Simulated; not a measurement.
The reference is a 16-atom supercell of PbS in the rock salt structure (space group Fm-3m, No. 225) at its relaxed geometry.

```
PbS
1.0
    0.00000     5.90268     5.90268
    5.90268     0.00000     5.90268
    5.90268     5.90268     0.00000
S Pb
8 8
Direct
  0.00000   0.00000   0.00000
  0.00000   0.00000   0.50000
  0.00000   0.50000   0.00000
  0.00000   0.50000   0.50000
  0.50000   0.00000   0.00000
  0.50000   0.00000   0.50000
  0.50000   0.50000   0.00000
  0.50000   0.50000   0.50000
  0.25000   0.25000   0.25000
  0.25000   0.25000   0.75000
  0.25000   0.75000   0.25000
  0.25000   0.75000   0.75000
  0.75000   0.25000   0.25000
  0.75000   0.25000   0.75000
  0.75000   0.75000   0.25000
  0.75000   0.75000   0.75000
```

Method: PBEsol (plane waves to 420 eV, PAW, without spin-orbit coupling).

Base values:

| Property | Value |
|---|---|
| Mean distance from the defect site to its nearest host atoms | 2.95 Å |
| Pressure | 0.0 GPa |

The change: one S atom is removed, atoms relaxed at fixed cell, starting from a slightly rattled geometry.

Problem. What happens to the mean distance from the defect site to its nearest host atoms, pressure and largest displacement of a host atom from its site in the perfect cell?

Solution. The mean distance from the defect site to its nearest host atoms drops by 0.046 Å (2.95 Å → 2.91 Å); the pressure goes from zero to -1.4 GPa; the largest displacement of a host atom from its site in the perfect cell comes out as 0.07 Å.

In so small a cell the defect repeats every few ångströms: this is an ordered compound, not a dilute defect. The mesh was chosen for an insulator and is coarse for the gapless case. Seeded moments were not kept for S vacancy. The defect cell is spin-polarised and ends with 0.0 μB.

The program is a quantum-chemistry and plane-wave code.
